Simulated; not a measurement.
# Pressure series in GaCuSe2

The reference is GaCuSe2 in the chalcopyrite structure (space group I-42d, No. 122; a = 5.608 Å, c = 11.098 Å).

Cell and atoms are relaxed at each pressure.

Method: Kohn–Sham DFT with the r2SCAN functional, run with PAW and 500 eV plane waves, spin-orbit coupling left out.

```
pressure (GPa)  band gap (eV)
--------------  -------------
0                        0.57
1.8                      0.68
4.2                      0.82
9                           ?
18                       1.45
```

### Question
Fit E_g = E₀ + αP + βP² to the rows shown and predict the withheld row.

### Answer
Least squares on the printed values gives E₀ = 0.57 eV, α = 62.8 meV/GPa, β = -0.77 meV/GPa² (largest residual 0.00 eV); this predicts 1.07 eV, and the run gives 1.06 eV, in agreement.

Load acts through the strain it causes; cell and atoms are relaxed under it. No phonon test of stability was made. No other phases were tried under pressure. All final runs are without spin polarisation.
